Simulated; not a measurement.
**Thickness series in MoTe2**

Take MoTe$_{2}$ in the 2H-MoS2 type structure (space group P6_3/mmc, No. 194; layered, stacked along the Cartesian z axis) as the base.

```xyz
6
Lattice="3.4967 0.0000 0.0000 -1.7484 3.0282 0.0000 0.0000 0.0000 13.6973" Properties=species:S:1:pos:R:3 pbc="T T T"
Mo     0.0000     2.0188    10.2730
Mo     1.7484     1.0094     3.4243
Te     0.0000     2.0188     1.6073
Te     1.7484     1.0094     8.4559
Te     1.7484     1.0094    12.0900
Te     0.0000     2.0188     5.2414
```

Free-standing slabs (3 atom(s) a layer) normal to the stacking axis with 15 Å of vacuum; in-plane cell relaxed.

Computed with an electronic-structure code, PBE-D3(BJ), PAW, cutoff 420 eV, no spin-orbit coupling, earlier PAW set.

Notes on the quantities. excess energy per area of both faces: slab less bulk energy over the cell's area: twice a surface energy.

| variant | shortest interatomic distance | excess energy per area of both faces | band gap | gap character |
|---|---|---|---|---|
| base | 2.716 Å | – | 0.60 eV | – |
| 1 layer | 2.719 Å | 0.60 J/m² | 1.19 eV | direct at K |
| 2 layers | 2.717 Å | 0.62 J/m² | 0.83 eV | indirect, Γ → K–Γ (44 % along) |
| 3 layers | 2.717 Å | 0.63 J/m² | 0.72 eV | indirect, Γ → K–Γ (40 % along) |

The excess energy carries the mismatch between the slab's and the bulk's meshes. Spin-orbit coupling, missing from the scalar runs, can matter with Te. Whether these cells are dynamically stable was not tested. The program warned that a D3 coordination switch lies within reach, so dispersion energies are less smooth here. Labels are those of the standard path for the cell's own space group.
